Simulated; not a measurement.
Start of a relaxation of (Hf,Sn)O2 alloy cell HfSnO4 (polar orthorhombic (Pca2_1) start), prepared with a machine-learned potential:

```yaml
crystal:
  lattice:
    - [5.79766, 0.00000, 0.00000]
    - [0.00000, 9.71853, 0.00000]
    - [0.00000, 0.00000, 5.28889]
  atoms:
    - { symbol: Sn, position: [0.58525, 0.37407, 0.29015] }
    - { symbol: Hf, position: [0.57987, 0.87524, 0.29937] }
    - { symbol: Sn, position: [0.91475, 0.37407, 0.79015] }
    - { symbol: Hf, position: [0.92013, 0.87524, 0.79937] }
    - { symbol: Sn, position: [0.41475, 0.12593, 0.79015] }
    - { symbol: Hf, position: [0.42013, 0.62476, 0.79937] }
    - { symbol: Sn, position: [0.08525, 0.12593, 0.29015] }
    - { symbol: Hf, position: [0.07987, 0.62476, 0.29937] }
    - { symbol: O, position: [0.86072, 0.48700, 0.12391] }
    - { symbol: O, position: [0.86027, 0.98838, 0.12632] }
    - { symbol: O, position: [0.63928, 0.48700, 0.62391] }
    - { symbol: O, position: [0.63973, 0.98838, 0.62632] }
    - { symbol: O, position: [0.13928, 0.01300, 0.62391] }
    - { symbol: O, position: [0.13973, 0.51162, 0.62632] }
    - { symbol: O, position: [0.36071, 0.01300, 0.12391] }
    - { symbol: O, position: [0.36027, 0.51162, 0.12632] }
    - { symbol: O, position: [0.35496, 0.24114, 0.46245] }
    - { symbol: O, position: [0.36200, 0.73621, 0.46580] }
    - { symbol: O, position: [0.14504, 0.24114, 0.96245] }
    - { symbol: O, position: [0.13800, 0.73621, 0.96580] }
    - { symbol: O, position: [0.64505, 0.25886, 0.96245] }
    - { symbol: O, position: [0.63800, 0.76379, 0.96580] }
    - { symbol: O, position: [0.85495, 0.25886, 0.46245] }
    - { symbol: O, position: [0.86200, 0.76379, 0.46580] }
```

All values below come from PBE (plane waves to 420 eV, PAW). Scalar-relativistic, without spin–orbit coupling. Its k-point mesh 4×2×4, Fermi–Dirac width 0.01 eV.

Held fixed: nothing of the cell; free forces relaxed under 0.03 eV/Å.

Q: What does it relax into, and how much energy is released?

A: The energy falls by 0.028 eV, and the end has space group Pca2_1, which the start had and the run cannot lower.

```yaml
crystal:
  lattice:
    - [5.80770, 0.00000, 0.00000]
    - [0.00000, 9.73088, 0.00000]
    - [0.00000, 0.00000, 5.29012]
  atoms:
    - { symbol: Sn, position: [0.58355, 0.37315, 0.28978] }
    - { symbol: Hf, position: [0.57722, 0.87615, 0.29862] }
    - { symbol: Sn, position: [0.91645, 0.37315, 0.78978] }
    - { symbol: Hf, position: [0.92278, 0.87615, 0.79862] }
    - { symbol: Sn, position: [0.41645, 0.12685, 0.78978] }
    - { symbol: Hf, position: [0.42278, 0.62385, 0.79862] }
    - { symbol: Sn, position: [0.08355, 0.12685, 0.28978] }
    - { symbol: Hf, position: [0.07722, 0.62385, 0.29862] }
    - { symbol: O, position: [0.85874, 0.48696, 0.12016] }
    - { symbol: O, position: [0.86066, 0.98857, 0.12777] }
    - { symbol: O, position: [0.64126, 0.48696, 0.62016] }
    - { symbol: O, position: [0.63934, 0.98857, 0.62777] }
    - { symbol: O, position: [0.14126, 0.01304, 0.62016] }
    - { symbol: O, position: [0.13934, 0.51143, 0.62777] }
    - { symbol: O, position: [0.35874, 0.01304, 0.12016] }
    - { symbol: O, position: [0.36066, 0.51143, 0.12777] }
    - { symbol: O, position: [0.35517, 0.24171, 0.46304] }
    - { symbol: O, position: [0.35958, 0.73659, 0.46863] }
    - { symbol: O, position: [0.14483, 0.24171, 0.96304] }
    - { symbol: O, position: [0.14042, 0.73659, 0.96863] }
    - { symbol: O, position: [0.64483, 0.25829, 0.96304] }
    - { symbol: O, position: [0.64042, 0.76341, 0.96863] }
    - { symbol: O, position: [0.85517, 0.25829, 0.46304] }
    - { symbol: O, position: [0.85958, 0.76341, 0.46863] }
```
